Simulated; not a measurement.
A user runs the unnamed code on V4Ir (Fmmm, 5 atoms in the cell) and asks whether the run is sound. The aim is a self-consistent single point with DFT, PBEsol, plane waves, PAW files made with PBE.

Cell that was meant: a = 10.5398 Å, b = 10.4161 Å, c = 2.6742 Å, α = 85.31°, β = 80.05°, γ = 14.65°.

Part of the input:

Unnamed-code input:
```yaml
  pseudopotentials: { paw: { folder: ./paw }, kind: paw }
scf:
  occupations: { method: fermi_dirac, width: 0.136 }
  convergence: { dr2_threshold: 1.0e+00 eV }
output:
  forces: true
  eigenvalues: true
```

Output (repeated stretches shortened):

```
WARN basis.ecutwfc = 420 eV, the default
   [... lines left out ...]
PAW frozen core: Ir, regenerated for the run's functional, and the local potential with it
Initial density: superposition of atomic densities (chi_scale 0.1, normalization cell, long waves of neutral atoms (reshape's long-wave potential 2.12 eV rms, cloud 2.94 Å wide))
Initial wavefunctions: pseudopotential atomic-orbital guess
Eigensolver: davidson
Functional: x = pbesol(κ = 0.804, μ = 0.12345679012345678), c = pbesol(β = 0.046)
SCF iter   1: F=—  HF=-23369.541115 eV  |F-HF|=—  |Δ(HF+E_count)|=         —  Δρ=3.75e-1  dr2=9.62e2  ethr=3.10e-3  ⟨swp⟩=4.7  Hψ=17489  notcnv=0
all-band conjugate gradients solve this SCF's bands
preconditioner: auto → Kerker (q_TF=auto, 2.730 Å⁻¹)
SCF iter   2: F=—  HF=-23350.962221 eV  |F-HF|=—  |Δ(HF+E_count)|=    1.86e1  Δρ=2.02e-1  dr2=2.87e2  ethr=3.10e-3  ⟨swp⟩=3.2  Hψ=12158  notcnv=0
   [... lines left out ...]
WARN: F and its Harris–Foulkes estimate disagree by 1.13e-1 eV at the final density (on a DFT+U run the figure also counts the on-site term, by absolute value) …
solved again in the potential of the output density, not every published eigenvalue holds within its bar: 5316 eigenvalues moved, the lowest at band 0 …
SCF 1 converged in 6 iterations: F = -23342.329385 eV  dr2 = 1.16e-1
Free energy (F): -23342.329385 eV
Internal energy: -23341.970571 eV  (E = F + TS)
E sigma→0 (E₀):  -23342.149978 eV
Entropy (-TS):   -0.358814 eV (-71.763 meV/atom)
Fermi energy:    18.220419 eV
--- Forces (eV/Å), atoms counted from 1 ---
  atom   1  V      0.00000000     0.00000000    -0.06689631
  atom   2  V      0.00000000     0.00000000     0.06689631
  atom   3  V      0.00000000     0.00000000    -0.08584282
  atom   4  V      0.00000000     0.00000000     0.08584282
  atom   5  Ir     0.00000000     0.00000000    -0.00000000
--- Stress (GPa, compression-positive) ---
       -7.877325       0.000000       0.000000
        0.000000      -8.363813       0.000000
        0.000000       0.000000      -9.036912
  P = ⅓ Tr σ = -8.4260 GPa (-84.260 kbar)
  The stress holds the Pulay correction. Without it, at fixed plane waves, as pw.x and ABINIT print it: P = -8.5715 GPa
```

Task: Is anything amiss in this input, and did it matter?

Result: The run is not sound. The fault is a convergence threshold that is too loose. A loop that stops early leaves an energy error of second order in the density error, but errors of first order in forces and stress. To fix it, tighten the threshold. The run converged in 6 iterations without an error; against the sound input the free energy goes up by 21.3 meV/atom, the pressure goes from -8.12 to -8.43 GPa and the largest force goes from 0.111 to 0.086 eV/Å in size, but the forces on all V atoms point the wrong way: on atom 3, the component along z is -0.086 eV/Å instead of 0.111 eV/Å. The full log also holds (shortened here): “iter 5 did not close the SCF: its close was put off for the readings that it lacked (scf_convergence_deferred on its scf_iter line)”.

An input that runs soundly differs in these lines (not the only fix; some lines may just follow from the change or write a value another way):
```diff
-  convergence: { dr2_threshold: 1.0e+00 eV }
```

With that input, the run converged in 11 iterations: free energy E − TS (on the zero of these files) -23342.4358 eV; Fermi level (on the code's own zero) 18.23 eV; pressure -8.12 GPa; largest force (vector length) 0.111 eV/Å (DFT, PBEsol, plane waves, PAW files made with PBE).

On the sound input: the starting cell comes from a database of computed structures (which also holds hypothetical and non-ambient phases and stackings), without a prior relaxation at this level. Spin polarisation is off. With a pressure of about -8 GPa the cell is away from its equilibrium volume at this level. The unnamed code's pressure includes its estimate of the finite-basis (Pulay) stress.
